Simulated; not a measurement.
Step 2 of the relaxation of C on the O site in monoclinic HfO2, charge −2: positions (Å) and forces (eV/Å). Method: PBE, PAW (plane waves to 420 eV). 2×2×2 shifted k-points, no spin polarisation. The relaxation began from host sites, with small random moves.

```
96
Lattice="10.3230 0.0000 0.0034 0.0000 10.4240 0.0000 -1.8001 0.0000 10.5525" Properties=species:S:1:pos:R:3:forces:R:3 pbc="T T T"
Hf     1.2073     0.2361     1.1279    0.2808   -0.1412   -0.2957
Hf     0.7618     2.2958     3.7705    0.1554    0.5522   -0.1325
Hf     3.4535     2.8289     1.5507    0.1155    0.1533   -0.0668
Hf     3.0159     4.9749     4.1785    0.1169    0.1230   -0.1235
C     -0.4654     0.8891     4.4621    0.7212    0.2230    0.0751
O      0.0481     1.7449     1.7720    0.2145    0.1378   -0.0810
O      1.4721     3.8810     5.1847   -0.3006   -0.0550   -0.0336
O      1.9158     3.9934     2.4932    0.2126   -0.0137   -0.0210
O      2.4347     1.2578     2.7317   -0.4074   -0.1278    0.0628
O      2.8284     1.3410     0.1193   -0.1766    0.0253    0.0462
O      4.2440     3.5009     3.4370   -0.0964    0.0450    0.0892
O      4.6757     4.3198     0.8056    0.0044    0.0298   -0.0664
Hf     0.3345     0.2632     6.2681   -0.8398   -0.0185    0.1305
Hf    -0.1152     2.3798     9.0275    0.0986   -0.1865    0.0024
Hf     2.5670     2.8421     6.8145    0.2398   -0.1101    0.2515
Hf     2.1235     4.9852     9.4527   -0.0105    0.0285    0.0939
O     -1.3131     0.8821     9.7604   -0.0566   -0.0270    0.0201
O     -0.9055     1.7387     7.1867    0.5444   -0.5828   -0.1160
O      0.5368     3.8871    10.4242   -0.0115   -0.0931    0.0311
O      0.9803     3.9581     7.8033   -0.0103   -0.0696   -0.0280
O      1.4686     1.2818     8.0488    0.0597    0.2521    0.0405
O      2.0519     1.3572     5.4546    0.0142   -0.2551   -0.3853
O      3.3336     3.5077     8.7234    0.0383    0.0040    0.0159
O      3.8016     4.3198     6.0779   -0.0338   -0.0734    0.0356
Hf     1.2346     5.4271     1.1064   -0.0294    0.1824   -0.0276
Hf     0.8025     7.6202     3.7303   -0.0132   -0.4219    0.1441
Hf     3.4640     8.0479     1.5298    0.1568    0.0197    0.0770
Hf     3.0086    10.2302     4.1767   -0.0829   -0.3503    0.2044
O     -0.4045     6.1081     4.4697   -0.0006   -0.0689    0.0641
O      0.0283     6.9236     1.8302    0.1055   -0.1103   -0.0379
O      1.4676     9.0375     5.1749    0.0129    0.2799   -0.1425
O      1.8608     9.1015     2.5032   -0.0553    0.6191    0.0120
O      2.3800     6.4879     2.7662   -0.0616   -0.0217   -0.0173
O      2.8249     6.5598     0.1220   -0.0646   -0.0585   -0.0142
O      4.2041     8.7206     3.4362    0.1395   -0.0574   -0.0659
O      4.6750     9.5291     0.7902    0.0097    0.0330    0.0608
Hf     0.3331     5.4233     6.3647    0.3459    0.3350    0.0827
Hf    -0.1140     7.5974     9.0024    0.1288    0.2121   -0.0167
Hf     2.5777     8.0451     6.8201   -0.1629    0.1387   -0.0131
Hf     2.1116    10.2108     9.4445   -0.0632   -0.0910   -0.1520
O     -1.3188     6.1055     9.7484   -0.0337   -0.0625   -0.0182
O     -0.8635     6.9171     7.1208   -0.0545   -0.1197   -0.0622
O      0.5331     9.0907    10.4289    0.0096   -0.0275   -0.0257
O      0.9927     9.1484     7.7777    0.2316   -0.3197    0.4513
O      1.4791     6.4711     8.0443    0.0183   -0.0361   -0.0793
O      1.9264     6.5562     5.3984   -0.0175   -0.2010    0.0586
O      3.3421     8.7196     8.7185   -0.0186   -0.0127   -0.0046
O      3.7871     9.5250     6.0771   -0.0673   -0.0378    0.0574
Hf     6.4051     0.2342     1.1094   -0.3470   -0.1608   -0.1876
Hf     5.9584     2.3649     3.7371   -0.2695    0.1260   -0.0353
Hf     8.6307     2.8172     1.5754    0.1298    0.1326   -0.2120
Hf     8.2091     4.9905     4.1890   -0.1462   -0.1494   -0.4790
O      4.7183     0.8870     4.4783    0.3456    0.1590   -0.0937
O      5.1638     1.7139     1.8347    0.1672   -0.1299   -0.0076
O      6.6081     3.8715     5.1524    0.0744    0.0104   -0.0658
O      7.0473     3.9501     2.5111   -0.1232    0.0312    0.1347
O      7.4816     1.2747     2.7135    0.0755   -0.1696    0.1861
O      7.9836     1.3328     0.0986    0.0927    0.0629    0.1605
O      9.3943     3.5139     3.4153   -0.1510    0.3882    0.0852
O      9.8354     4.3199     0.8070   -0.0499    0.0707   -0.0971
Hf     5.4955     0.2182     6.3753   -0.1979   -0.0816   -0.0789
Hf     5.0578     2.3850     9.0160   -0.2272   -0.0853   -0.1381
Hf     7.7724     2.7916     6.8055   -0.4644    0.4611    0.0056
Hf     7.2867     4.9790     9.4601    0.0743   -0.0058    0.1417
O      3.8445     0.8968     9.7559   -0.0020    0.0541   -0.0451
O      4.2976     1.7144     7.1224    0.0878    0.0785    0.1199
O      5.6917     3.8693    10.4416    0.0665   -0.0308   -0.0471
O      6.1478     3.9424     7.7980    0.1634   -0.1190   -0.0080
O      6.6354     1.2591     8.0333    0.0915    0.0378    0.0234
O      7.0284     1.3545     5.4018    0.0305   -0.1355    0.0498
O      8.4937     3.5084     8.7250   -0.1685    0.0764   -0.0004
O      8.9407     4.3451     6.0715   -0.1325   -0.3383    0.1936
Hf     6.3883     5.4384     1.1070    0.0174   -0.0704    0.0419
Hf     5.9449     7.6042     3.7374   -0.2321    0.0711    0.0683
Hf     8.6390     8.0423     1.5489   -0.1753   -0.1232   -0.1204
Hf     8.2262    10.1625     4.2203   -0.2334    0.3031   -0.1047
O      4.7359     6.1095     4.4829    0.0698    0.0369   -0.0388
O      5.1840     6.9236     1.8395   -0.0721   -0.0004   -0.0321
O      6.5430     9.0553     5.1876   -0.2779   -0.1614    0.1203
O      7.0139     9.1313     2.4803    0.1187    0.0127    0.0026
O      7.5184     6.4710     2.7603    0.0648   -0.0244    0.0581
O      7.9762     6.5499     0.1283   -0.0052    0.0270    0.0263
O      9.3605     8.6409     3.4429    0.0261   -0.1728   -0.0816
O      9.8455     9.5202     0.7915   -0.1497    0.0259    0.1889
Hf     5.5096     5.4250     6.3775   -0.1122   -0.0053   -0.1366
Hf     5.0484     7.5926     9.0141   -0.0833    0.0392    0.0938
Hf     7.7217     8.0275     6.8193   -0.1538   -0.0482    0.1269
Hf     7.2830    10.2022     9.4467    0.1143   -0.1624    0.0643
O      3.8376     6.1052     9.7547    0.0562    0.0522    0.0111
O      4.3028     6.9173     7.1180    0.0370   -0.0094    0.0556
O      5.7013     9.0826    10.4229    0.0709    0.0455    0.0349
O      6.1417     9.1544     7.8105    0.0618    0.0179    0.0077
O      6.6260     6.4629     8.0570    0.0485    0.0013   -0.0869
O      7.0798     6.5450     5.3934    0.1183   -0.0245    0.0766
O      8.4886     8.7037     8.7294   -0.1408   -0.0392    0.0420
O      8.8908     9.4730     6.1382    0.4045    0.2814   -0.1058
```

The cell's energy here lies 0.33 eV above the relaxed end, reached after 8 steps.
